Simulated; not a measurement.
A set of related cells and their size of the site moment on C.

Cell A: a stack of composition Ni7C2 built on Ni (fcc, Fm-3m) (111), with 7 atoms on that crystal's sites, 9 atoms, hexagonal cell of 2.46 Å (5.2 Å²), symmetry P3m1, 14.2 Å thick under 16 Å of vacuum, in-plane vectors held at the crystal's, which may strain the added film; planes from bottom to top: Ni × 7 | C2, its two faces unlike (dipole correction applied); spin state with PBE: parallel moments, net moment 4.3 μB a cell, k-point mesh 21×21×1.
```
CELL_PARAMETERS angstrom
      2.46089     0.00000     0.00000
      1.23045     2.13119     0.00000
      0.00000     0.00000    30.13213
ATOMIC_POSITIONS crystal
  Ni 0.00000 0.00000 0.26478
  Ni 0.33333 0.33333 0.33139
  Ni 0.66667 0.66667 0.39812
  Ni 0.00000 0.00000 0.46485
  Ni 0.33333 0.33333 0.53160
  Ni 0.66667 0.66667 0.59810
  Ni 0.00000 0.00000 0.66466
  C  0.00000 0.00000 0.73706
  C  0.33333 0.33333 0.73726
```

Cell B: a stack of composition Ni7C2 built on Ni (fcc, Fm-3m) (111), with 7 atoms on that crystal's sites, 9 atoms, hexagonal cell of 2.46 Å (5.2 Å²), symmetry P3m1, 15.1 Å thick under 16 Å of vacuum, in-plane vectors held at the crystal's, which may strain the added film; planes from bottom to top: Ni × 7 | C2, its two faces unlike (dipole correction applied); spin state with PBE: parallel moments, net moment 4.4 μB a cell, k-point mesh 21×21×1.
```
CELL_PARAMETERS angstrom
      2.46089     0.00000     0.00000
      1.23045     2.13119     0.00000
      0.00000     0.00000    31.02196
ATOMIC_POSITIONS crystal
  Ni 0.00000 0.00000 0.25713
  Ni 0.33333 0.33333 0.32184
  Ni 0.66667 0.66667 0.38665
  Ni 0.00000 0.00000 0.45148
  Ni 0.33333 0.33333 0.51630
  Ni 0.66667 0.66667 0.58103
  Ni 0.00000 0.00000 0.64562
  C  0.00000 0.00000 0.74475
  C  0.33333 0.33333 0.74480
```

Plane-wave PAW calculations with the program, its PAW set soft_1, cutoff 420 eV, 500 eV for r2SCAN. The structures are at rest with PBE+D3(BJ), within the held lattices; other levels are single points on them. Neutral cells; Fermi-Dirac smearing of at most 0.10 eV in the solids, energies taken to zero width. The lattices are those relaxed with PBE+D3(BJ) or held as stated, so at other levels the solids can be strained, which adds to the spread. No structure search was made; lower ones may exist. No search over spin orders was made beyond those shown. No correction for cell size. A dispersion term ran beside these levels; it doesn't touch the electrons. Spin density integrated in a sphere around each atom; mean over the atoms, with the range where they differ.

Values (μB):

```tsv
cell	PBE	r2SCAN
A	0.01	0.02
B	0.00	0.01
```

With PBE the value differs by no more than 0.01 μB between the cells. With r2SCAN the value differs by no more than 0.01 μB between the cells.
